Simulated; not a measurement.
Surface energy of the (11-20) surface of wurtzite InN in its 1x1 cell (cut with top plane 2 In + 2 N, bottom plane 2 In + 2 N), outermost plane spacing 1.79 Å in the ideal cut, worked from total energies, which count from the potentials' own zero.

The numbers are results of PBE (plane waves to 420 eV, PAW), not measurements.

Slab: 28 atoms, In14N14, 10.7 Å thick at the start; k 5x4x1, smearing 0.025 eV, dipole-corrected; all atoms relaxed; start symmetry kept, larger cells not searched; no spin, no spin-orbit, no U.

| quantity | value |
|---|---|
| slab, In14N14 | -83737.0740 eV |
| bulk cell, In2N2, on the slab's in-plane mesh | -11963.2415 eV |
| area of one face | 35.893 Å² |

Problem. What surface energy follows, as the mean over the slab's two faces?

Solution. the slab holds N = 7 bulk cells, so E(slab) − N·E(bulk) = 5.617 eV. Divided by 2A = 71.79 Å² this is 78.2 meV/Å², and with 1 eV/Å² = 16.02 J/m², γ = 1.25 J/m².
